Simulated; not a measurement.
# In on the Al site (In_Al) in metastable zinc-blende AlN

Level of theory: PBE, PAW (plane waves to 420 eV). Cell: 64 sites, 2×2×2; final energies on a 2×2×2 shifted mesh. Site at the start: the Al site. Energies of charged states are corrected for periodic images (point charge plus alignment at distant sites). Dielectric constants: PBE linear response of the host. Host gap at this level: 3.31 eV. A cell of this size leaves errors of a few tenths of an eV. Levels are measured in PBE's own, too narrow, gap. Spin–orbit coupling is left out. Each state is the lowest found from its start.

```
charge         moment (μB)  largest move off a lattice site (Å)  image correction with alignment (eV)
------  ------------------  -----------------------------------  ------------------------------------
+1*                    1.0                                 0.21                                     –
0       not spin-polarised                                 0.20                                  0.00
−1*                    1.0                                 0.21                                     –
```

* At this level the carrier isn't localised at the defect: at charge +1 holes occupy the valence band; at charge −1 electrons occupy the conduction band. Such a state is shallow or no state of the defect, and this cell gives it no level.

Flagged in the runs: a doubtful potential alignment.
